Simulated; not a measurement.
Structure of amorphous Ge12Sb12Te30N3 (periodic cell):

```xyz
57
Lattice="11.3169 -0.8154 -0.8961 -0.8154 12.2827 0.3209 -0.8961 0.3209 12.1670" Properties=species:S:1:pos:R:3 pbc="T T T"
Ge     1.8695     7.8652     3.0418
Ge     8.0534     3.9341     9.4409
Ge    -0.2371    10.2475     1.1326
Ge     4.4413     8.6338     9.3398
Ge     4.0287    10.1479     6.7638
Ge     9.9632     7.8295     5.8243
Ge     6.9051    11.0096     0.3622
Ge     7.2161     5.6433     0.7837
Ge    -1.1544     9.9300     9.2332
Ge     7.5097     8.9995     2.5432
Ge     0.9357     1.7399     0.2097
Ge     6.2058     0.2458     7.7602
Sb     8.6398     1.4072     0.2131
Sb     5.6442     8.2404     4.3765
Sb     6.7340    -0.2690     3.2061
Sb     9.3572     5.4718     2.9984
Sb     2.1795    12.0443    10.7836
Sb     4.1813     2.9935    -0.1096
Sb     5.0339     4.3660     4.4903
Sb    -0.2053    11.7311     6.2967
Sb     2.9600     0.9258     7.1382
Sb     0.6083     2.9778     3.9518
Sb     0.9835     5.7933    10.3332
Sb     5.3237     4.2800     8.5343
Te     1.4665     8.9004     6.6027
Te     6.3112     3.1685     2.0599
Te     2.3584     4.8290     7.8122
Te     6.8521     9.8838     9.1160
Te     4.2348     6.5908     2.4245
Te     4.4023     6.6226     6.7609
Te     3.4415     0.3423     0.9722
Te     6.5901     2.6244     6.4015
Te     9.5400     4.3719    -0.2091
Te    10.8670    -0.2109     1.4034
Te     1.6661     4.1417     1.3045
Te     4.3856     6.0367    10.9221
Te     1.2506     2.7782     9.7647
Te     8.2711     8.6301    -0.0355
Te     6.8237    10.8724     6.0157
Te     8.8979     1.4099     9.7815
Te     3.2420     1.7029     4.3228
Te     1.2941     8.7892     9.4179
Te     0.9334     7.7906     0.3887
Te    10.1208     8.4178     3.1615
Te     8.2693     7.3211     8.6939
Te    -0.5799     2.1150     6.7139
Te     9.9505     4.9167     7.7582
Te     8.7626     2.2185     3.7165
Te    -1.0328    11.9144    10.8639
Te     5.2440     1.7834    10.3141
Te     0.6798     5.8364     4.9146
Te     7.5133     5.9820     5.1707
Te     3.7135     9.9269    11.9774
Te     3.4192    10.3530     3.9460
N      9.8933     9.6635     6.5766
N      7.0033    10.7848     2.2797
N      3.6634    11.8260     7.5794
```

Level of theory: PBE-D3(BJ), scalar-relativistic without spin-orbit coupling, PAW (unnamed code default set, large-core Te) (plane waves to 420 eV).

It comes from a melt-quench run on a machine-learned potential (CHGNet), relaxed afterwards by DFT. N atoms were pushed apart under 1.9 Å during the dynamics, to hinder bonds among them. The hot cell started wider than the set density and was brought back towards it in steps. It is the lowest in DFT energy of 3 quenches. It is a model cell: composition and starting density were chosen by hand, and all elements were melted together. The geometry includes D3(BJ) dispersion. Its density started from a set value of 5.81 and ended at 6.16 g/cm³. The simulated quench (nominally 150 K/ps over its main leg) is rapid and tends to freeze in more defects than a deposited or slowly cooled glass has. A cell of this size samples the disorder only roughly. Volume and shape were free in the relaxation. On a 2×2×2 Γ-centred mesh force components of up to 0.35 eV/Å stay, since the relaxation ran on one k-point at (1/4, 1/4, 1/4).

Cut-offs for bonds: Ge-Ge 2.81 Å, Ge-Sb 3.03 Å, Ge-Te 3.02 Å, Ge-N 2.29 Å, Sb-Sb 3.25 Å, Sb-Te 3.24 Å, Sb-N 2.52 Å, Te-Te 3.23 Å, Te-N 2.51 Å, N-N 1.70 Å. Two atoms among Ge, Sb and Te that share two N atoms don't count as bonded, nor two that share one unless they lie closer than Ge-Ge 2.57 Å, Ge-Sb 2.77 Å, Ge-Te 2.76 Å, Sb-Sb 2.97 Å, Sb-Te 2.96 Å, Te-Te 2.95 Å.

Give the coordination numbers, mean bond lengths and angles.


```json
{
  "Mean coordination of Ge by N": "0.50 (6 with 0, 6 with 1); 35 close contacts or bonds to Ge, Sb or Te besides",
  "Mean coordination of Sb by N": "0.25 (9 with 0, 3 with 1); 49 close contacts or bonds to Ge, Sb or Te besides",
  "Mean coordination of Te by N": "0.00 (30 with 0); 92 close contacts or bonds to Ge, Sb or Te besides",
  "Mean coordination of N": "3.00 (3 with 3)",
  "Mean Sb-Te bond": "3.036 Å (spread 0.098 Å, 44 counted)",
  "Mean Ge-Te bond": "2.809 Å (spread 0.114 Å, 32 counted)",
  "Mean Te-Te bond": "3.019 Å (spread 0.110 Å, 8 counted)",
  "Mean Ge-N bond": "1.914 Å (spread 0.040 Å, 6 counted)",
  "Bond angle at Ge": "mean 105.0°, spread 18.6°",
  "Bond angle at Sb": "mean 102.7°, spread 29.8°",
  "Bond angle at Te": "mean 97.0°, spread 24.0°",
  "Bond angle at N": "mean 115.7°, spread 12.7°"
}
```

List the pairs of like atoms that count as bonded by the rules above.

Sb20-Sb21 (3.01 Å), Te25-Te42 (2.82 Å), Te26-Te48 (3.11 Å), Te27-Te37 (3.04 Å), Te27-Te30 (2.92 Å), Te28-Te45 (2.96 Å), Te28-Te38 (3.20 Å), Te45-Te47 (3.08 Å), Te46-Te48 (3.03 Å).
